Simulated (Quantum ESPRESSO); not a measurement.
## σxx against uniaxial strain in fluorite-structure CdF2 (space group 225): C11 (Quantum ESPRESSO, PBE)

```xyz
3
Lattice="0.0000 2.7459 2.7459 2.7047 0.0000 2.7459 2.7047 2.7459 0.0000" Properties=species:S:1:pos:R:3 pbc="T T T"
Cd     0.0000     0.0000     0.0000
F      1.3524     1.3730     1.3730
F      4.0571     4.1189     4.1189
```

Level of theory: PBE, PSlibrary PAW (PBE) pseudopotentials (plane waves; Quantum ESPRESSO). Settings: ecutwfc = 72 Ry; ecutrho = 864 Ry; occupations = smearing; smearing = fd; degauss = 0.000734986 Ry; potentials = {Cd: Cd.pbe-n-kjpaw_psl.1.0.0.UPF, F: F.pbe-n-kjpaw_psl.1.0.0.UPF}; K_POINTS = automatic 12 12 12 0 0 0; conv_thr = 1e-10 Ry; mixing_beta = 0.7. The cell above is the first row's. The rows stretch one cube axis (x) by the strain ε and hold the other two. Stress is positive in tension. In all rows fractional positions and the k mesh are held.

```
ε (%)  σxx (GPa)
-----  ---------
-1.5           ?
-1.0       -1.40
-0.5       -0.56
0.0         0.26
0.5         1.07
1.0         1.85
1.5         2.62
2.0         3.37
```

Taking a parabola for σxx over the 7 complete rows: Least squares gives σxx = 0.262 + 1.6262·ε - 0.0362·ε². Residuals (row less fit): 0.000, 0.000, -0.002, 0.004, -0.002, 0.000, 0.000; standard error 0.002 (degrees of freedom: 4). The slope at ε = 0, 1.6262 GPa per cent, gives C11 ≈ 100 × 1.6262 = 163 GPa, for the static lattice.

Task: Estimate the missing σxx (ε = -1.5); what did the run itself give?

Result: σxx = 0.262 + 1.6262 × (-1.5) - 0.0362 × (-1.5)² = -2.259 GPa. The calculation gives -2.26 GPa, which the fit meets to the printed digits. The row lies outside the fitted rows, so this is an extrapolation.

Carrying the step between the two nearest rows on in a straight line would have given -2.24, off by 0.02; series whose last step already gives the withheld value aren't shown. The reference cell has the volume at which an earlier scan in this program and functional put its minimum by a fit. The runs keep the symmetry of the cell, so they don't test it for distortions. The unstrained cell stands at a pressure of -0.26 GPa, and the constants belong to that pressure. By symmetry this strain leaves no force on the atoms; the largest in the rows is 0.000 eV/Å. Cutoffs and mesh are single choices, not tested for convergence of this quantity. Series with a scatter that would blur these digits, or in which a gap closes, are not shown. Strain series were run only where this level's volume lies within 10 % of a first guess from the measured size.
